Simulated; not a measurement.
Time series of an NVE run of W (bcc), cell W54, begun in the crystal structure, held near 7 GPa [in the run: it stayed crystalline; density 19.26 g/cm³]. All values below come from PBE (plane waves, PAW). Free energies are counted from the first row's. On the run's last frame a denser k-mesh moved the forces by 0.091 eV/Å rms, the static pressure by -0.33 GPa and the free energy by 3 meV/atom, which is about how far such values are converged.

```
t (fs)  F − F0 (eV)  E_kin (eV)  P (GPa)
------  -----------  ----------  -------
0.0           0.000       1.589     7.75
120.0        -0.790       2.376     7.40
240.0        -0.275       1.864     7.69
360.0        -0.550       2.137     7.54
480.0        -0.720       2.306     7.47
600.0        -0.677       2.264     7.52
720.0        -0.636       2.222     7.49
840.0        -0.248       1.836     7.66
960.0        -0.587       2.174     7.52
1080.0       -0.302       1.890     7.67
1200.0       -0.483       2.070     7.53
1320.0       -0.501       2.088     7.56
1440.0       -0.811       2.397     7.42
1560.0       -0.416       2.003     7.61
1680.0       -0.468       2.055     7.55
1800.0       -0.325       1.913     7.66
1920.0       -0.792       2.377     7.44
2040.0       -0.334       1.921     7.65
2160.0       -0.899       2.483     7.40
2280.0       -0.840       2.425     7.47
2400.0       -0.266       1.853     7.67
2520.0       -0.559       2.144     7.48
2640.0       -0.243       1.831     7.67
2760.0       -0.794       2.379     7.42
2880.0       -0.374       1.962     7.62
3000.0       -1.045       2.629     7.34
3120.0       -0.496       2.083     7.63
3240.0       -0.513       2.099     7.54
3360.0       -0.294       1.881     7.63
3480.0       -0.480       2.067     7.55
3600.0       -0.577       2.164     7.55
3720.0       -0.721       2.306     7.47
3840.0       -0.612       2.198     7.54
3960.0       -0.760       2.345     7.44
4080.0       -0.221       1.808     7.66
4200.0       -0.344       1.931     7.61
4320.0       -0.624       2.210     7.49
4440.0       -0.437       2.024     7.62
4560.0       -0.556       2.142     7.50
4680.0       -0.454       2.040     7.58
4800.0       -0.477       2.063     7.53
4920.0       -0.250       1.836     7.64
5040.0       -0.533       2.119     7.52
5160.0       -0.835       2.420     7.46
5280.0       -0.525       2.111     7.57
5400.0       -0.751       2.335     7.44
```

Question: Estimate the mean temperature and pressure of the run and judge its energy conservation.

Answer: With 3N − 3 = 159 degrees of freedom, T = 2⟨E_kin⟩/((3N − 3)k_B) = 310 K over all steps; mean pressure 7.55 GPa; F + E_kin drifts by 0.00 meV/atom per ps, negligible against the kinetic energy of 39 meV/atom.
